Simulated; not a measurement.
zinc blende CdTe, (110) cell, strained to Sn +1.0% (held in plane at the lattice of Sn strained by +1 %) (the substrate's cell is 0.1 % off cubic on its mesh, so the two in-plane strains differ): strain +1.67 and +1.53 % in plane, -1.27 % along the normal after relaxing.

```xyz
4
Lattice="4.7575 0.0000 0.0000 0.0000 6.7185 0.0000 0.0000 0.0000 4.6197" Properties=species:S:1:pos:R:3 pbc="T T T"
Cd     0.0000     0.0170     0.0000
Te     2.3787     1.6626     0.0000
Cd     2.3787     3.3763     2.3098
Te     0.0000     5.0218     2.3098
```

Levels used, each named beside its values: PBE (plane waves to 420 eV, PAW); r2SCAN (plane waves to 500 eV, PAW); PBE with spin-orbit coupling (plane waves to 420 eV, PAW); HSE06 (plane waves to 420 eV, PAW); HSE06 with spin-orbit coupling (plane waves to 420 eV, PAW). Geometries and values that name no level are of the first. Values not marked SOC have no spin–orbit coupling. Its k-point mesh 7×5×7, Fermi–Dirac width 0.01 eV. HSE06 ran on meshes of its own (4×3×4); its edges and gaps are taken over the mesh and over extra points off it, mostly where PBE has its edges.

All levels ran on one geometry.

| level | mesh | gap (eV) | valence edge over the mean potential (eV) | conduction edge (eV) |
|---|---|---|---|---|
| PBE | 7×5×7 | 0.45 | -0.21 | 0.23 |
| r2SCAN | 7×5×7 | 0.93 | -0.47 | 0.46 |
| HSE06 | 4×3×4 | ___ | ___ | ___ |
| PBE+SOC | 7×5×7 | 0.22 | 0.02 | 0.24 |
| HSE06+SOC | 4×3×4 | ___ | ___ | ___ |

Task: Some entries are withheld; supply them.

Result: 
- HSE06, gap (eV): 1.27
- HSE06, valence edge over the mean potential (eV): -0.69
- HSE06, conduction edge (eV): 0.59
- HSE06+SOC, gap (eV): 1.01
- HSE06+SOC, valence edge over the mean potential (eV): -0.42
- HSE06+SOC, conduction edge (eV): 0.59
